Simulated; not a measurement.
Consider Au in the fcc (Cu type) structure (space group Fm-3m, No. 225; relaxed with 0.1 eV smearing).

```yaml
crystal:
  lattice:
    - [0.00000, 2.07894, 2.07894]
    - [2.07894, 0.00000, 2.07894]
    - [2.07894, 2.07894, 0.00000]
  atoms:
    - { symbol: Au, position: [0.00000, 0.00000, 0.00000] }
```

Cartesian axes are those of the cell as printed.

Computed with plane-wave PAW DFT at the PBE level (unnamed code 420 eV), without spin-orbit coupling.

Base values:

The pressure comes out as 0.0 GPa.

One thing is altered: compressive biaxial strain of 1.50 % in the plane normal to [001], as in epitaxy on a mismatched substrate; the out-of-plane cell vector and the atoms relax.

Problem. What does the calculation give for the energy relative to the base, ratio −ε⊥/ε∥ and pressure after the change?

Solution. The energy increases by 1.5 meV/atom; the ratio −ε⊥/ε∥ amounts to 1.76; the pressure (mean of the normal stresses, compression positive) goes from zero to 0.7 GPa.

Whether these cells are dynamically stable was not tested.
